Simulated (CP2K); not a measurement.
# Several settings converged on the (100) slab of RuO2 (cut from a parent of space group no. 136; 6 atoms in the cell)

```
RuO2
1.0
    4.50347     0.00000     0.00000
    0.00000     3.11933     0.00000
    0.00000     0.00000    17.99910
Ru O
2 4
Cartesian
  0.00000   0.00000  10.12541
  2.25174   1.55967   7.87369
  1.37806   0.00000   7.00000
  0.87367   1.55967   9.25181
  3.62980   1.55967  10.99911
  3.12541   0.00000   8.74740
```

Base method: PBEsol, GPW, DZVP-MOLOPT-SR-GTH basis, GTH-PBE potentials (GTH_POTENTIALS) (CP2K).

Base settings: CUTOFF = 500 Ry; REL_CUTOFF = 40 Ry; SMEAR/METHOD = GAUSSIAN; SIGMA = 0.1 eV; KPOINTS/SCHEME = MONKHORST-PACK 4 5 1; GAMMA_CENTERED = T; XC_FUNCTIONAL = PBE:PBESOL; Ru/BASIS_SET = DZVP-MOLOPT-SR-GTH; Ru/POTENTIAL = GTH-PBE-q16; O/BASIS_SET = DZVP-MOLOPT-SR-GTH.

Core times come from one kind of shared machine, to one figure; runs under 30 s give none.

**The vacuum**

The mesh stays at the base's, so the ladder's end is converged at best in this setting alone.

Only quantities that move along the ladder and can be compared are tabulated; forces are left out, as grid noise moves with the cell.

```tsv
vacuum between outermost atoms (Å)	free energy less the last step's (meV/atom)	core time / last (rough)
3.0	-10.40	0.6
5.0	-0.97	0.5
7.0	0.04	0.4
10.0	0.19	0.5
14.0	-0.15	0.4
30.0	0.00	1
```

Smallest vacuum between outermost atoms (Å) that holds the free energy within 2 meV/atom of the last step, with all finer ones: 5.0; the step before is off by 10 meV/atom.

**The k-point mesh**

Moved along: GAMMA_CENTERED.

Only quantities that move along the ladder and can be compared are tabulated.

| KPOINTS/SCHEME | free energy less the last step's (meV/atom) | largest difference of a force vector from the last step's (eV/Å) |
|---|---|---|
| MONKHORST-PACK 2 2 1 | -115.66 | 2.116 |
| MONKHORST-PACK 3 4 1 | 1.49 | 0.342 |
| MONKHORST-PACK 4 5 1 | -5.96 | 0.190 |
| MONKHORST-PACK 5 7 1 | 2.46 | 0.060 |
| MONKHORST-PACK 19 27 1 | 0.00 | 0.000 |

Coarsest KPOINTS/SCHEME that holds the forces within 0.02 eV/Å: not settled: the last two steps still differ by 0.060 eV/Å, over half the tolerance, so the ladder does not show it.

Coarsest KPOINTS/SCHEME that holds the free energy within 5 meV/atom of the last step, with all finer ones: MONKHORST-PACK 5 7 1; the step before is off by 6.0 meV/atom.

**The cutoff of the density grid**

The mesh stays at the base's, so the ladder's end is converged at best in this setting alone.

Only quantities that move along the ladder and can be compared are tabulated.

| CUTOFF | free energy less the last step's (meV/atom) | largest difference of a force vector from the last step's (eV/Å) | core time / last (rough) |
|---|---|---|---|
| 250 Ry | -0.93 | 0.264 | 0.2 |
| 350 Ry | 0.18 | 0.018 | 0.2 |
| 500 Ry | 0.37 | 0.050 | 0.2 |
| 600 Ry | -0.54 | 0.067 | 0.3 |
| 1000 Ry | 0.00 | 0.000 | 1 |

Coarsest CUTOFF that holds the free energy within 0.5 meV/atom: not settled: the last two steps still differ by 0.54 meV/atom, over half the tolerance, so the ladder does not show it.

Coarsest CUTOFF that holds the forces within 0.02 eV/Å: not settled: the last two steps still differ by 0.067 eV/Å, over half the tolerance, so the ladder does not show it.

On the base run: the starting cell has typed, rounded lattice constants, without a prior relaxation at this level. The slab is cut from that crystal, and its faces are unrelaxed. Its lattice was rescaled by up to half a per cent. Spin polarisation is off. Values carry the incompleteness of an atom-centred basis. The potentials were made for another functional than the one used. In the base run, forces exceed 1 eV/Å. Without a gap this mesh is coarse (it stands for a supercell whose shortest in-plane vector is 16 Å).
